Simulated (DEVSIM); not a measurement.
System: Pd/Ta2O5/SiO2/p-Si capacitor, at 300 K.

Layer 1 from the left is Ta2O5, thickness (nm) 16.0. Layer 2 from the left is SiO2, thickness (nm) 1.50. Layer 3 from the left is Si, thickness (nm) 490, Na (cm⁻³) 2.8e17.

Metal gate on the left, work function 5.2 eV. Fixed charge at the semiconductor interface -1.1e11 cm⁻² (in units of +e); no interface traps.

This is a model device: material constants are rounded textbook-type values typed into the input, and sizes, dopings and lifetimes were drawn at random. Values at 300 K.

Ta2O5: gap (eV) 4.4, affinity (eV) 3.3, permittivity 24. SiO2: gap (eV) 9, affinity (eV) 0.9, permittivity 3.9. Si: gap (eV) 1.124, affinity (eV) 4.05, permittivity 11.7, Nc (cm⁻³) 2.86e19, Nv (cm⁻³) 3.1e19.

Model (solved in DEVSIM): 1D Poisson equation in equilibrium, Boltzmann statistics, complete ionisation; no quantum confinement or tunnelling. Metal contacts follow the ideal Schottky-Mott rule: no Fermi-level pinning, no interface dipoles.

What does the simulation give for the minimum of the low-frequency capacitance, the flat-band voltage?

minimum of the low-frequency capacitance 0.150 μF/cm²; flat-band voltage 0.17 V.
